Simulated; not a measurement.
An H-capped wurtzite BeO nanowire along [0001], 12 atoms a period besides the caps, relaxed period 4.313 Å, atoms relaxed at each strain.

```tsv
strain	energy (meV a period)	axial force (nN)
-0.015	+20.2	-1.04
+0.015	+18.3	+0.86
```

These are PBE (plane waves to 420 eV, PAW) values and carry that method's errors. Mesh 1×1×8. No spin polarisation. It repeats along c; a and b span vacuum. An idealised model, cut from the bulk lattice. Only distortions within the start's symmetry and period were free. Buckling under compression is shut out by symmetry and the short period. Energies are free energies at a Fermi–Dirac width of 0.02 eV, from the unstrained cell.

Largest distance between nuclei across the axis 5.9 Å.

Task: Work out the axial stiffness dF/dε in two ways, and what it means for a modulus.

Result: From the forces: (+0.86 − (-1.04))/0.030 = 63.3 nN. From the energies: (E₊ + E₋)/(ε² c) = 0.0385 eV/(0.015² × 4.313 Å) = 39.67 eV/Å = 63.6 nN. The two agree to within 1 %. A modulus needs an area, which is a convention at this size: a disc as wide as the nuclei (5.9 Å) gives 232 GPa, one 2.5 Å wider 114 GPa.
